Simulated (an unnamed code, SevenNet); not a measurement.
For NiTe₂ (P-3m1, No. 164, 3 atoms in the cell; start mp-2578), the machine-learned potential SevenNet-l3i5 (trained on PBE and PBE+U data) gives:

| Quantity | Value |
|---|---|
| equilibrium lattice constant a | 3.889 Å |
| lattice parameter c | 5.285 Å |

### Question
What does r²SCAN+rVV10 (PAW; the unnamed code) give for the same quantities?

### Answer

- lattice constant a: 3.851 Å (falls by 1.0 %)
- lattice parameter c: 5.278 Å (decreases by 0.1 %)

Changes are worked out from the printed values.

Unless a cell is named, each level is at its own relaxed cell (SevenNet-l3i5 23.08, r²SCAN+rVV10 22.60 Å³/atom).

The crystal itself was run without spin with r²SCAN+rVV10; a magnetic state was not tried in these runs.

Caveats: the relaxation could not lower the start's symmetry, so the cell can be a saddle point above a distorted one (SevenNet-l3i5, r²SCAN+rVV10). The unnamed code's density-functional and Hartree–Fock values are scalar-relativistic unless marked +SOC, with PAW data made under PBE.

A start named mp-… is a Materials Project structure, which need not be a measured phase.
